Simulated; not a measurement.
Start from GaAs in the zinc blende structure (space group F-43m, No. 216; a = 5.6590 Å).

Structures relaxed with Kohn–Sham DFT with the PBEsol functional, run with PAW and 420 eV plane waves, no SOC.

Base:

Simulated powder pattern, Co Kα, λ = 1.79026 Å (kinematic, ideal powder, no thermal factors, no anomalous dispersion; the 14 strongest lines at most, above 2 %, up to 2θ = 90°):

```
2θ (°)  I/Imax (%)    hkl
------  ----------  -----
31.80          100  (111)
53.15           72  (220)
63.28           43  (311)
78.50           12  (400)
87.18           18  (331)
```

It is then changed as follows: a fraction x = 0.5 of the Ga sites is given to Al, ordered in a cell of 8 atoms (starting symmetry Cm) and fully relaxed.

Starting cell:

```xyz
8
Lattice="0.0000 -2.8334 -2.8334 -2.8334 -2.8334 5.6668 -5.6668 2.8334 -2.8334" Properties=species:S:1:pos:R:3 pbc="T T T"
As    -4.2501    -1.4167     1.4167
As    -7.0835    -1.4167    -1.4167
As    -4.2501     1.4167    -1.4167
As    -1.4167    -1.4167    -1.4167
Al     0.0000     0.0000     0.0000
Ga    -2.8334     0.0000    -2.8334
Ga    -2.8334    -2.8334     0.0000
Al    -5.6668     0.0000     0.0000
```

After the change:

Simulated powder pattern, Co Kα, λ = 1.79026 Å (kinematic, ideal powder, no thermal factors, no anomalous dispersion; the 14 strongest lines at most, above 2 %, up to 2θ = 90°):

```csv
2θ (°),I/Imax (%),hkl
15.05,4.2,(001)
19.82,2.3,(2 0 -1)
27.02,2.3,(110)
31.75,100,(111)
36.83,4.3,(3 1 -1)
53.06,68,(6 0 -2)
63.18,43,(5 1 -3)
78.35,7.5,(6 2 -2)
78.37,3.7,(404)
86.99,3.1,(10 0 -2)
87.01,15,(024)
```

The indices refer to each structure's own conventional cell; one index is shown for lines that coincide. The space group is now Cm (No. 8).

Each cell is one ordered arrangement of few atoms, which overstates ordering effects compared with a random alloy. Whether these cells are dynamically stable was not tested.
